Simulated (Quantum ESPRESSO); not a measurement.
Troubleshooting Quantum ESPRESSO: a failed run on a (100) slab of WC (cut from a parent of space group no. 187; 4 atoms in the cell). The aim is a self-consistent single point with DFT, PBE, plane waves, SSSP 1.1.2 efficiency (PBE) pseudopotentials.

Cell that was meant: a = 2.7960 Å, b = 2.8720 Å, c = 14.2097 Å, α = 90.00°, β = 90.00°, γ = 90.00°.

Part of the input:

```fortran
&control
    calculation = 'nscf'
    prefix = 'pwscf'
    outdir = './work'
    pseudo_dir = './'
    tefield = .true.
    dipfield = .true.
/
&system
```

Output, abridged:

```
     Presently no symmetry can be used with electric field

 %%%%%%%%%%%%%%%%%%%%%%%%%%%%%%%%%%%%%%%%%%%%%%%%%%%%%%%%%%%%%%%%%%%%%%%%%%%%%%
     Error in routine iosys (1):
     bands or non-scf calculation not possible: needed files are missing
 %%%%%%%%%%%%%%%%%%%%%%%%%%%%%%%%%%%%%%%%%%%%%%%%%%%%%%%%%%%%%%%%%%%%%%%%%%%%%%

     stopping ...
```

Question: From the messages shown, name the fault and mend the input.

Answer: The fault is a non-self-consistent run without a saved density. Such a run reads the density of an earlier self-consistent run. To fix it, run the self-consistent step first. The program stopped before any SCF iteration.

An input that runs soundly differs in these lines (not the only fix; some lines may just follow from the change or write a value another way):
```diff
-    calculation = 'nscf'
+    calculation = 'scf'
+    tprnfor = .true.
```

With that input, the run converged in 23 iterations: free energy E − TS -4825.3209 eV; Fermi level (on the code's own zero) 4.01 eV; largest force (vector length) 2.810 eV/Å (DFT, PBE, plane waves, SSSP 1.1.2 efficiency (PBE) pseudopotentials).

On the sound input: the starting cell comes from a database of computed structures (which also holds hypothetical and non-ambient phases and stackings), without a prior relaxation at this level. The slab is cut from that crystal, and its faces are unrelaxed. Its lattice was rescaled in the plane by a random factor within 2.5 % of one. Spin polarisation is off. Forces in this geometry exceed 1 eV/Å.
